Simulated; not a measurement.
The parent structure is MgSe in the rock salt structure (space group Fm-3m, No. 225; a = 5.508 Å). Axes: x, y, z lie along the cube axes.

Computed with PBE/PAW, without spin-orbit coupling.

Modification: tensile biaxial strain of 1.67 % in the plane normal to [111], as in epitaxy on a mismatched substrate; the out-of-plane cell vector and the atoms relax.

### Question
What happens to the hole mass?

### Answer
The hole mass amounts to 0.12 mₑ out of plane, 1.9 mₑ in plane (at Γ).

### Question
Estimate the effect on the out-of-plane strain.

### Answer
The out-of-plane strain comes out as -0.91 %.

The levels and masses belong to the bands next to the band gap. Effective masses come from finite differences of ±0.01 Å⁻¹. Whether these cells are dynamically stable was not tested.
